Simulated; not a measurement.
Start of a relaxation of (BP)7/(BeS)7 zinc blende (110) superlattice on BP:

```yaml
crystal:
  lattice:
    - [3.21619, 0.00000, 0.00000]
    - [0.00000, 4.54849, 0.00000]
    - [0.00000, 0.00000, 23.85917]
  atoms:
    - { symbol: B, position: [0.00000, 0.00000, 0.00000] }
    - { symbol: P, position: [0.50000, 0.25000, 0.00000] }
    - { symbol: B, position: [0.50000, 0.50000, 0.06740] }
    - { symbol: P, position: [0.00000, 0.75000, 0.06740] }
    - { symbol: B, position: [0.00000, 0.00000, 0.13480] }
    - { symbol: P, position: [0.50000, 0.25000, 0.13480] }
    - { symbol: B, position: [0.50000, 0.50000, 0.20220] }
    - { symbol: P, position: [0.00000, 0.75000, 0.20220] }
    - { symbol: B, position: [0.00000, 0.00000, 0.26960] }
    - { symbol: P, position: [0.50000, 0.25000, 0.26960] }
    - { symbol: B, position: [0.50000, 0.50000, 0.33700] }
    - { symbol: P, position: [0.00000, 0.75000, 0.33700] }
    - { symbol: B, position: [0.00000, 0.00000, 0.40440] }
    - { symbol: P, position: [0.50000, 0.25000, 0.40440] }
    - { symbol: Be, position: [0.50000, 0.50000, 0.47583] }
    - { symbol: S, position: [0.00000, 0.75000, 0.47583] }
    - { symbol: Be, position: [0.00000, 0.00000, 0.55128] }
    - { symbol: S, position: [0.50000, 0.25000, 0.55128] }
    - { symbol: Be, position: [0.50000, 0.50000, 0.62674] }
    - { symbol: S, position: [0.00000, 0.75000, 0.62674] }
    - { symbol: Be, position: [0.00000, 0.00000, 0.70220] }
    - { symbol: S, position: [0.50000, 0.25000, 0.70220] }
    - { symbol: Be, position: [0.50000, 0.50000, 0.77766] }
    - { symbol: S, position: [0.00000, 0.75000, 0.77766] }
    - { symbol: Be, position: [0.00000, 0.00000, 0.85311] }
    - { symbol: S, position: [0.50000, 0.25000, 0.85311] }
    - { symbol: Be, position: [0.50000, 0.50000, 0.92857] }
    - { symbol: S, position: [0.00000, 0.75000, 0.92857] }
```

Method: PBE (plane waves to 420 eV, PAW). Spin–orbit coupling is left out. Its k-point mesh 7×5×1, Fermi–Dirac width 0.01 eV.

Held fixed: cell quantities a, b, angles; free forces relaxed under 0.02 eV/Å.

Q: What does it relax into, and how much energy is released?

A: The energy falls by 0.482 eV, and the end has space group Pmm2, which the start had and the run cannot lower.

```yaml
crystal:
  lattice:
    - [3.21619, 0.00000, 0.00000]
    - [0.00000, 4.54849, 0.00000]
    - [0.00000, 0.00000, 23.84847]
  atoms:
    - { symbol: B, position: [0.00000, 0.98684, 0.00104] }
    - { symbol: P, position: [0.50000, 0.23266, 0.00042] }
    - { symbol: B, position: [0.50000, 0.47828, 0.06794] }
    - { symbol: P, position: [0.00000, 0.72634, 0.06703] }
    - { symbol: B, position: [0.00000, 0.97903, 0.13457] }
    - { symbol: P, position: [0.50000, 0.22870, 0.13495] }
    - { symbol: B, position: [0.50000, 0.47792, 0.20220] }
    - { symbol: P, position: [0.00000, 0.72797, 0.20220] }
    - { symbol: B, position: [0.00000, 0.97903, 0.26983] }
    - { symbol: P, position: [0.50000, 0.22870, 0.26945] }
    - { symbol: B, position: [0.50000, 0.47828, 0.33646] }
    - { symbol: P, position: [0.00000, 0.72634, 0.33736] }
    - { symbol: B, position: [0.00000, 0.98684, 0.40336] }
    - { symbol: P, position: [0.50000, 0.23266, 0.40398] }
    - { symbol: Be, position: [0.50000, 0.50009, 0.47618] }
    - { symbol: S, position: [0.00000, 0.77331, 0.47505] }
    - { symbol: Be, position: [0.00000, 0.01476, 0.55074] }
    - { symbol: S, position: [0.50000, 0.28156, 0.55240] }
    - { symbol: Be, position: [0.50000, 0.51504, 0.62725] }
    - { symbol: S, position: [0.00000, 0.78208, 0.62657] }
    - { symbol: Be, position: [0.00000, 0.01490, 0.70220] }
    - { symbol: S, position: [0.50000, 0.28181, 0.70220] }
    - { symbol: Be, position: [0.50000, 0.51504, 0.77715] }
    - { symbol: S, position: [0.00000, 0.78208, 0.77782] }
    - { symbol: Be, position: [0.00000, 0.01476, 0.85366] }
    - { symbol: S, position: [0.50000, 0.28156, 0.85199] }
    - { symbol: Be, position: [0.50000, 0.50009, 0.92822] }
    - { symbol: S, position: [0.00000, 0.77331, 0.92935] }
```
